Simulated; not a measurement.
Start of a relaxation of (MgSe)6/(HgSe)6 zinc blende (001) superlattice on GaSb (MgSe held in this type, which need not be the stable form):

```yaml
crystal:
  lattice:
    - [4.39963, 0.00000, 0.00000]
    - [0.00000, 4.39963, 0.00000]
    - [0.00000, 0.00000, 36.39306]
  atoms:
    - { symbol: Mg, position: [0.00000, 0.00000, 0.00000] }
    - { symbol: Se, position: [0.50000, 0.00000, 0.04004] }
    - { symbol: Mg, position: [0.50000, 0.50000, 0.08007] }
    - { symbol: Se, position: [0.00000, 0.50000, 0.12011] }
    - { symbol: Mg, position: [0.00000, 0.00000, 0.16015] }
    - { symbol: Se, position: [0.50000, 0.00000, 0.20018] }
    - { symbol: Mg, position: [0.50000, 0.50000, 0.24022] }
    - { symbol: Se, position: [0.00000, 0.50000, 0.28026] }
    - { symbol: Mg, position: [0.00000, 0.00000, 0.32029] }
    - { symbol: Se, position: [0.50000, 0.00000, 0.36033] }
    - { symbol: Mg, position: [0.50000, 0.50000, 0.40037] }
    - { symbol: Se, position: [0.00000, 0.50000, 0.44040] }
    - { symbol: Hg, position: [0.00000, 0.00000, 0.48370] }
    - { symbol: Se, position: [0.50000, 0.00000, 0.52700] }
    - { symbol: Hg, position: [0.50000, 0.50000, 0.57029] }
    - { symbol: Se, position: [0.00000, 0.50000, 0.61359] }
    - { symbol: Hg, position: [0.00000, 0.00000, 0.65689] }
    - { symbol: Se, position: [0.50000, 0.00000, 0.70018] }
    - { symbol: Hg, position: [0.50000, 0.50000, 0.74348] }
    - { symbol: Se, position: [0.00000, 0.50000, 0.78678] }
    - { symbol: Hg, position: [0.00000, 0.00000, 0.83007] }
    - { symbol: Se, position: [0.50000, 0.00000, 0.87337] }
    - { symbol: Hg, position: [0.50000, 0.50000, 0.91667] }
    - { symbol: Se, position: [0.00000, 0.50000, 0.95996] }
```

Method: PBE (plane waves to 420 eV, PAW). Scalar-relativistic, without spin–orbit coupling. Its k-point mesh 7×7×1, Fermi–Dirac width 0.01 eV.

Held fixed: cell quantities a, b, angles; free forces relaxed under 0.02 eV/Å.

### Question
What does it relax into, and how much energy is released?

### Answer
The energy falls by 0.040 eV, and the end has space group P-4m2, which the start had and the run cannot lower.

```yaml
crystal:
  lattice:
    - [4.39963, 0.00000, 0.00000]
    - [0.00000, 4.39963, 0.00000]
    - [0.00000, 0.00000, 35.89529]
  atoms:
    - { symbol: Mg, position: [0.00000, 0.00000, 0.00301] }
    - { symbol: Se, position: [0.50000, 0.00000, 0.04248] }
    - { symbol: Mg, position: [0.50000, 0.50000, 0.08194] }
    - { symbol: Se, position: [0.00000, 0.50000, 0.12136] }
    - { symbol: Mg, position: [0.00000, 0.00000, 0.16077] }
    - { symbol: Se, position: [0.50000, 0.00000, 0.20018] }
    - { symbol: Mg, position: [0.50000, 0.50000, 0.23959] }
    - { symbol: Se, position: [0.00000, 0.50000, 0.27901] }
    - { symbol: Mg, position: [0.00000, 0.00000, 0.31843] }
    - { symbol: Se, position: [0.50000, 0.00000, 0.35789] }
    - { symbol: Mg, position: [0.50000, 0.50000, 0.39735] }
    - { symbol: Se, position: [0.00000, 0.50000, 0.43640] }
    - { symbol: Hg, position: [0.00000, 0.00000, 0.48033] }
    - { symbol: Se, position: [0.50000, 0.00000, 0.52428] }
    - { symbol: Hg, position: [0.50000, 0.50000, 0.56811] }
    - { symbol: Se, position: [0.00000, 0.50000, 0.61219] }
    - { symbol: Hg, position: [0.00000, 0.00000, 0.65614] }
    - { symbol: Se, position: [0.50000, 0.00000, 0.70018] }
    - { symbol: Hg, position: [0.50000, 0.50000, 0.74422] }
    - { symbol: Se, position: [0.00000, 0.50000, 0.78818] }
    - { symbol: Hg, position: [0.00000, 0.00000, 0.83225] }
    - { symbol: Se, position: [0.50000, 0.00000, 0.87609] }
    - { symbol: Hg, position: [0.50000, 0.50000, 0.92004] }
    - { symbol: Se, position: [0.00000, 0.50000, 0.96397] }
```
